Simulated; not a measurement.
Surface energy of the (11-20) surface of bulk 2H MoS2 in its 1x1 cell (cut with top plane 2 Mo + 4 S, bottom plane 2 Mo + 4 S), outermost plane spacing 1.57 Å in the ideal cut, worked from total energies, which count from the potentials' own zero.

The numbers are results of PBE with D3(BJ) dispersion (plane waves to 420 eV, PAW), not measurements.

Slab: 48 atoms, Mo16S32, 11.0 Å thick at the start; k 5x2x1, smearing 0.025 eV, dipole-corrected; all atoms relaxed; start symmetry kept, larger cells not searched; no spin, no spin-orbit, no U.

```json
[
 {"quantity": "slab, Mo16S32", "value": "-108206.2562 eV"},
 {"quantity": "bulk cell, Mo2S4, on the slab's in-plane mesh", "value": "-13528.0977 eV"},
 {"quantity": "area of one face", "value": "65.944 Å²"}
]
```

What surface energy follows, as the mean over the slab's two faces?

the slab holds N = 8 bulk cells, so E(slab) − N·E(bulk) = 18.525 eV. Divided by 2A = 131.89 Å² this is 140.5 meV/Å², and with 1 eV/Å² = 16.02 J/m², γ = 2.25 J/m².
